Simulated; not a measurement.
Carrier doping in ScF3

Base system: ScF$_{3}$ in the ReO3 type structure (space group Pm-3m, No. 221; a = 4.020 Å).

Carriers are added at fixed cell with a uniform background; the Fermi–Dirac width is that of 300 K.

The values are results of plane-wave PAW DFT at the PBEsol level (unnamed code 420 eV), no spin-orbit coupling, not measurements.

Notes on the quantities. Fermi level from band edge: Fermi level relative to the doped band's edge (positive inside the band; to 0.05 eV).

| variant | gap between the host's bands | Fermi level from band edge |
|---|---|---|
| undoped | 6.26 eV | – |
| electrons 2.0×10^21 cm⁻³ | 6.59 eV | +0.10 eV |
| electrons 5.0×10^21 cm⁻³ | 7.08 eV | +0.15 eV |
| electrons 7.0×10^21 cm⁻³ | 7.37 eV | +0.20 eV |
| holes 2.0×10^21 cm⁻³ | 6.37 eV | 0.00 eV |
| holes 5.0×10^21 cm⁻³ | 6.54 eV | +0.05 eV |
| holes 7.0×10^21 cm⁻³ | 6.65 eV | +0.10 eV |

Carriers are added with a uniform compensating background; total energy and stress of such cells depend on the potential's zero and are not compared; many-body gap narrowing is missing at this level. No phonon test of stability was made. The base started in R32 and relaxed to Pm-3m at this level. The final runs are not spin-polarised.
